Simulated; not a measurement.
Take BaTiO3 (space group P4mm, No. 99; a = 3.985 Å, c = 4.201 Å) as the base.

(Cell as relaxed with PBE.)

Levels (PAW): PBE (420 eV, no spin-orbit coupling); r2SCAN (500 eV, no spin-orbit coupling).

Each level relaxes its own structure.

```json
[
 {"base": "volume per atom", "PBE": "13.35 Å³", "r2SCAN": "12.98 Å³"},
 {"base": "lattice parameter a", "PBE": "7.531 bohr", "r2SCAN": "7.506 bohr"},
 {"base": "band gap", "PBE": "1.84 eV", "r2SCAN": "2.23 eV"}
]
```

Perturbation: holes added at a density of 3.0×10^21 cm⁻³ (0.200 per cell in PBE, 0.195 in r2SCAN's smaller cell), with a uniform compensating background, the cell fixed, the atoms relaxed and a 300 K Fermi–Dirac width.

```csv
quantity,PBE,r2SCAN
gap between the host's bands,2.05 eV,(withheld)
Fermi level relative to the doped band's edge (positive inside the band; to 0.05 eV),+0.25 eV,(withheld)
shift of the gap caused by the change,+0.21 eV,(withheld)
```

### Question
Predict the r2SCAN column.

### Answer

- gap between the host's bands, r2SCAN: 2.40 eV
- Fermi level relative to the doped band's edge (positive inside the band; to 0.05 eV), r2SCAN: +0.25 eV
- shift of the gap caused by the change, r2SCAN: +0.17 eV

PBE's gap between the host's bands lies 0.35 eV below r2SCAN's; PBE's shift of the gap caused by the change lies 0.04 eV above r2SCAN's; the two agree on the Fermi level from band edge. Neither level is exact; r2SCAN is the comparison here, not a measurement.

Charged cell with a jellium background: band edges are those of the host's band count, and energies are not comparable with the neutral cell. Relaxations keep the symmetry of their start, so a distortion to a lower symmetry or another phase is not found. Run without spin polarisation: BaTiO3.
